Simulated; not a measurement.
**Effect of uniaxial strain ε_xx = −0.29 % on AlP**

The parent structure is AlP in the zinc blende structure (space group F-43m, No. 216; a = 5.508 Å). Axes: x, y, z lie along the cube axes.

Now apply this change: the cell is compressed by 0.29 % along x with no lateral relaxation, atoms relaxed at fixed cell.

All numbers come from PBE/PAW, spin-orbit coupling left out. Settings: 10×10×10 k-points, 0.05 eV Fermi–Dirac smearing.

- Volume per atom = 20.82 Å³ (base 20.88 Å³)
- Space group = I-4m2 (No. 119) (base F-43m (No. 216))
- Shortest interatomic distance = 4.503 bohr (base 4.507 bohr)
- Energy relative to the base (free energy F) = +0.1 meV/atom
- Pressure (mean of the normal stresses, compression positive) = 0.24 GPa (base 0.00 GPa)
- Band gap = 1.61 eV (base 1.63 eV)
- Gap character = indirect, Γ → M
- Electron mass = 0.81 mₑ along k, 0.25 mₑ across (at X) (base 0.81 mₑ along k, 0.25 mₑ across (at X))
- Valence-band top at Γ (three highest levels, from the VBM) = 0.00, -0.01, -0.01 eV (base 0.00, 0.00, 0.00 eV)
- Valley order (the lowest conduction-band minima on the path, energy above the VBM, named in the base's zone) = X along [100] 1.61 eV; X along [001] 1.62 eV; L along [1-1-1] 2.72 eV; Γ 3.10 eV (base X along ⟨100⟩ 1.63 eV; L along ⟨111⟩ 2.72 eV; Γ 3.09 eV)
- Stress (xx, yy, zz, yz, xz, xy; compression positive) = (0.36, 0.18, 0.18, 0.00, 0.00, 0.00) GPa

Final structure:

```yaml
crystal:
  lattice:
    - [0.00000, 2.75388, 2.75388]
    - [2.74589, 0.00000, 2.75388]
    - [2.74589, 2.75388, 0.00000]
  atoms:
    - { symbol: P, position: [0.25000, 0.25000, 0.25000] }
    - { symbol: Al, position: [0.00000, 0.00000, 0.00000] }
```

Cost of the whole job for the changed cell (relaxation, final SCF and bands): very roughly 22 core-seconds.

Masses are band curvatures over ±0.01 Å⁻¹ around the edge. Along k means along the line from Γ to the band edge. Stability against distortions was not tested. Labels are those of the standard path for the cell's own space group.
